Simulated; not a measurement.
Functionals compared on the (100) surface of rock-salt NaCl in its 1x1 cell (cut with top plane Cl + Na, bottom plane Cl + Na), outermost plane spacing 2.85 Å in the ideal cut, in the program (plane waves, PAW). The structure was relaxed with PBE; the other rows are single points on it, each with its references at the same level. Cutoff 420 eV (500 eV for r2SCAN). Ionisation potential less electron affinity is the bulk band gap; PBE's edges come from a band calculation, the others move with the bulk's levels on the slab's mesh. HSE06 used the coarser mesh 4x4x1.

Model: 10-atom slab, Cl5Na5, 11.4 Å thick at the start, 6x6x1 mesh, Fermi-Dirac 0.025 eV, dipole correction, all atoms relaxed; held to the start's symmetry, so lower structures may exist; no spin, no spin-orbit, no U. These notes are the PBE run's.

A dash marks a value that is not given for that row.

| functional | surface energy (J/m²) | ionisation potential (eV) | electron affinity (eV) | gap of the slab on its k-mesh (eV) | highest filled level below the top vacuum level (eV) | rough cost of the single point |
|---|---|---|---|---|---|---|
| PBE | 0.15 | 6.71 | 1.71 | 4.97 | 6.74 | – |
| LDA | 0.25 | – | – | 4.66 | 6.94 | around 17 core-seconds (rough) |
| PBEsol | … | … | … | … | … | around 19 core-seconds (rough) |
| RPBE | 0.09 | – | – | 5.13 | 6.66 | very roughly 15 core-seconds |
| r2SCAN | 0.21 | 7.04 | 1.27 | 5.78 | 7.07 | about 25 core-seconds (a rough figure) |
| HSE06 | 0.16 | 7.62 | 1.27 | – | – | around 4 core-minutes (rough) |

Task: Some entries are withheld; supply them.

Result: 
- PBEsol, surface energy (J/m²): 0.18
- PBEsol, ionisation potential (eV): 6.70
- PBEsol, electron affinity (eV): 1.87
- PBEsol, gap of the slab on its k-mesh (eV): 4.88
- PBEsol, highest filled level below the top vacuum level (eV): 6.74

The program is a code for electronic structure.
